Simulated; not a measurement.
Amorphous cells of 8 compositions: the gap between the highest filled and lowest empty level at the zone centre, by PBE and by a single point of HSE06 on the same geometry (PBE, scalar-relativistic without spin-orbit coupling (plane waves to 420 eV, PAW); exact exchange cut at the cells' faces). The networks come from melt-quench runs on the CHGNet potential at compositions and starting densities chosen by hand, with anions pushed apart in the CHGNet dynamics, and DFT then relaxed them. The cells are small and were quenched far faster than real films, so single cells scatter. Defect or tail levels can set these gaps. The rows are the first to finish with both values and no moments.

```json
[
 {"cell": "A (Si30N41Sc, 2.99 g/cm3)", "PBE gap x (eV)": "2.00", "HSE06 gap y (eV)": "3.25"},
 {"cell": "B (Si30N41B, 2.92 g/cm3)", "PBE gap x (eV)": "2.32", "HSE06 gap y (eV)": "3.68"},
 {"cell": "C (Si30N41In, 3.10 g/cm3)", "PBE gap x (eV)": "2.40", "HSE06 gap y (eV)": "3.72"},
 {"cell": "D (Si30N41Lu, 3.20 g/cm3)", "PBE gap x (eV)": "2.44", "HSE06 gap y (eV)": "3.71"},
 {"cell": "E (Si54O48N40, 2.51 g/cm3)", "PBE gap x (eV)": "2.50", "HSE06 gap y (eV)": "3.91"},
 {"cell": "F (Si30N41Al, 2.96 g/cm3)", "PBE gap x (eV)": "2.55", "HSE06 gap y (eV)": "withheld"},
 {"cell": "G (Si30N41Ga, 3.04 g/cm3)", "PBE gap x (eV)": "2.72", "HSE06 gap y (eV)": "4.07"},
 {"cell": "H (Si30N40, 3.03 g/cm3)", "PBE gap x (eV)": "2.99", "HSE06 gap y (eV)": "4.37"}
]
```

Fit a straight line through the 7 full rows and predict the withheld value for F (Si30N41Al, 2.96 g/cm3).

Means: x = 2.481, y = 3.816. Slope = Σ(Δx Δy) / Σ(Δx²) = 0.6507 / 0.5821 = 1.12; the r.m.s. residual is 0.042. Prediction: 3.816 + 1.12 × (2.55 − 2.481) = 3.89. The run gave 3.94, 0.05 above the line.
